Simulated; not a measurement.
A structure of (CdS)7/(HgS)7 zinc blende (110) superlattice on CdS (CdS and HgS held in this type, which need not be the stable form) off equilibrium:

```
CELL_PARAMETERS angstrom
      4.19022     0.00000     0.00000
      0.00000     5.92528     0.00000
      0.00000     0.00000    29.62533
ATOMIC_POSITIONS crystal
  Cd 0.00000 0.00000 0.00000
  S  0.50000 0.25000 0.00000
  Cd 0.50000 0.50000 0.07072
  S  0.00000 0.75000 0.07072
  Cd 0.00000 0.00000 0.14144
  S  0.50000 0.25000 0.14144
  Cd 0.50000 0.50000 0.21216
  S  0.00000 0.75000 0.21216
  Cd 0.00000 0.00000 0.28288
  S  0.50000 0.25000 0.28288
  Cd 0.50000 0.50000 0.35360
  S  0.00000 0.75000 0.35360
  Cd 0.00000 0.00000 0.42432
  S  0.50000 0.25000 0.42432
  Hg 0.50000 0.50000 0.49575
  S  0.00000 0.75000 0.49575
  Hg 0.00000 0.00000 0.56789
  S  0.50000 0.25000 0.56789
  Hg 0.50000 0.50000 0.64002
  S  0.00000 0.75000 0.64002
  Hg 0.00000 0.00000 0.71216
  S  0.50000 0.25000 0.71216
  Hg 0.50000 0.50000 0.78430
  S  0.00000 0.75000 0.78430
  Hg 0.00000 0.00000 0.85643
  S  0.50000 0.25000 0.85643
  Hg 0.50000 0.50000 0.92857
  S  0.00000 0.75000 0.92857
```

All values below come from PBE (plane waves to 420 eV, PAW). No spin–orbit coupling. Its k-point mesh 7×5×1, Fermi–Dirac width 0.01 eV.

Problem. What forces act on the atoms (eV/Å, in the order given), and what is the pressure?

Solution. 
| atom | Fx | Fy | Fz |
|---|---|---|---|
| Cd1 | 0.000 | -0.011 | -0.044 |
| S2 | 0.000 | -0.089 | 0.044 |
| Cd3 | 0.000 | 0.008 | -0.001 |
| S4 | 0.000 | -0.008 | -0.008 |
| Cd5 | 0.000 | 0.001 | 0.002 |
| S6 | 0.000 | -0.003 | 0.000 |
| Cd7 | 0.000 | 0.002 | 0.000 |
| S8 | 0.000 | 0.000 | 0.000 |
| Cd9 | 0.000 | 0.001 | -0.002 |
| S10 | 0.000 | -0.003 | 0.000 |
| Cd11 | 0.000 | 0.008 | 0.001 |
| S12 | 0.000 | -0.008 | 0.008 |
| Cd13 | 0.000 | -0.011 | 0.044 |
| S14 | 0.000 | -0.089 | -0.044 |
| Hg15 | 0.000 | -0.053 | 0.031 |
| S16 | 0.000 | 0.140 | -0.013 |
| Hg17 | 0.000 | -0.071 | -0.009 |
| S18 | 0.000 | 0.082 | 0.013 |
| Hg19 | 0.000 | -0.071 | -0.007 |
| S20 | 0.000 | 0.074 | 0.002 |
| Hg21 | 0.000 | -0.072 | 0.000 |
| S22 | 0.000 | 0.071 | 0.000 |
| Hg23 | 0.000 | -0.071 | 0.007 |
| S24 | 0.000 | 0.074 | -0.002 |
| Hg25 | 0.000 | -0.071 | 0.009 |
| S26 | 0.000 | 0.082 | -0.013 |
| Hg27 | 0.000 | -0.053 | -0.031 |
| S28 | 0.000 | 0.140 | 0.013 |

Pressure: 0.38 GPa.
